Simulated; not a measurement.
# Sb, element substitutions

Base system: Sb in the A7 type structure (space group R-3m, No. 166; layered).

```
Sb
1.0
    2.16397     1.24937     3.78144
   -2.16397     1.24937     3.78144
    0.00000    -2.49874     3.78144
Sb
2
Cartesian
  0.00000   0.00000   2.64594
  0.00000   0.00000   8.69839
```

Each row replaces one element on all its sites; cell and atoms are relaxed.

Computed with r2SCAN+rVV10 (plane waves to 500 eV, PAW, no spin-orbit coupling).

Problem. Only one of these changes the space group of the base. Which?
A. Sb → Rh
B. Sb → P
C. Sb → B

Solution. A, Sb → Rh. Computed: Sb → B: R-3m (No. 166); Sb → Rh: Pm-3m (No. 221); Sb → P: R-3m (No. 166)

Stability against distortions was not tested. As relaxed here, Rh is a hypothetical phase, not in the database extracts checked. For P in this form, whether it has been made was not checked. All final runs are without spin polarisation. B changed shape or symmetry markedly on relaxing and may have left the parent's structure type. None of B, P and Rh has the structure found here at room temperature and ambient pressure; the two-atom cell of B is a hypothetical phase, not the icosahedral α-boron that shares its space group.

The program is a quantum-chemistry and plane-wave code.
